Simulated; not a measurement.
System: chalcopyrite LiInTe₂. Method: PBE-D4 (PAW).

Settings: plane-wave cutoff 520 eV, 8×8×8 k mesh, Fermi–Dirac smearing 0.01 eV, scalar-relativistic PAW data made under PBE.

Shape and atoms are relaxed at each volume.

Pressure at four volumes; x = ln(V/32.128 Å³). One pressure is withheld.

```csv
V (Å³/atom),x,P (GPa)
30.843,-0.0408,?
31.485,-0.0202,0.587
32.128,0.0000,0.001
33.413,0.0392,-0.992
```

Problem. Pass a parabola P(x) through the three rows shown, estimate the bulk modulus and its pressure derivative near zero pressure, and predict the withheld pressure.

Solution. Slopes between the rows: (0.001 − (0.587))/(0.0000 − (-0.0202)) = -29.01 and (-0.992 − (0.001))/(0.0392 − (0.0000)) = -25.33 GPa. Their difference over the span 0.0594 is c = 3.68/0.0594 = 62.0 GPa, so P(x) = 0.587 + (-29.01)(x − (-0.0202)) + 62.0 (x − (-0.0202))(x − (0.0000)). At the middle row B = −dP/dx = −[-29.01 + 62.0 × 0.0202] = 27.8 GPa, and B′ = dB/dP = 2c/B = 4.5. At x = -0.0408 the parabola gives 1.237 GPa; the run gives 1.243 GPa. The Birch–Murnaghan fit to the energies at all volumes has B0 = 27.7 GPa and B′ = 4.6.

Note: the bulk modulus comes from volumes at which shape and atoms were relaxed.

Spin–orbit coupling is not included.
